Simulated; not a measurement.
(Ge)7/(GaP)7 zinc blende (110) superlattice on Ge (the substrate's cell is 0.3 % off cubic on its mesh, so the two in-plane strains differ), space group Pmm2.

The geometry comes from a PBE relaxation.

```xyz
28
Lattice="4.0777 0.0000 0.0000 0.0000 5.7507 0.0000 0.0000 0.0000 27.6909" Properties=species:S:1:pos:R:3 pbc="T T T"
Ge     0.0000    -0.0529     0.0434
Ge     2.0388     1.4042     0.0098
Ge     2.0388     2.7615     2.0885
Ge     0.0000     4.2092     2.0656
Ge     0.0000    -0.0997     4.1112
Ge     2.0388     1.3433     4.1286
Ge     2.0388     2.7755     6.1611
Ge     0.0000     4.2186     6.1611
Ge     0.0000    -0.0997     8.2109
Ge     2.0388     1.3433     8.1935
Ge     2.0388     2.7615    10.2336
Ge     0.0000     4.2092    10.2565
Ge     0.0000    -0.0529    12.2787
Ge     2.0388     1.4042    12.3123
Ga     2.0388     2.9606    14.2590
P      0.0000     4.3596    14.2724
Ga     0.0000     0.1231    16.1731
P      2.0388     1.5150    16.1876
Ga     2.0388     2.9807    18.0981
P      0.0000     4.3834    18.0833
Ga     0.0000     0.1038    20.0065
P      2.0388     1.5079    20.0065
Ga     2.0388     2.9807    21.9149
P      0.0000     4.3834    21.9297
Ga     0.0000     0.1231    23.8399
P      2.0388     1.5150    23.8254
Ga     2.0388     2.9606    25.7541
P      0.0000     4.3596    25.7407
```

All values below come from HSE06 with spin-orbit coupling (plane waves to 420 eV, PAW).  Its k-point mesh 4×3×1, Fermi–Dirac width 0.01 eV. HSE06 ran on meshes of its own (4×3×1); its edges and gaps are taken over the mesh and over extra points off it, mostly where PBE has its edges.

Q: List the levels next to the gap at (0.000, 0.000, 0.500) of this cell's own (folded) zone, from the top of the valence band (the table ends after a fixed count of bands, which can cut a degenerate set).

A: 
| band | E − E_v (eV) |
|---|---|
| v8 | -0.644 |
| v7 | -0.644 |
| v6 | -0.283 |
| v5 | -0.283 |
| v4 | -0.263 |
| v3 | -0.263 |
| v2 | -0.008 |
| v1 | -0.008 |
| c1 | 0.960 |
| c2 | 0.960 |
| c3 | 1.226 |
| c4 | 1.226 |
| c5 | 1.291 |
| c6 | 1.291 |
| c7 | 1.381 |
| c8 | 1.381 |
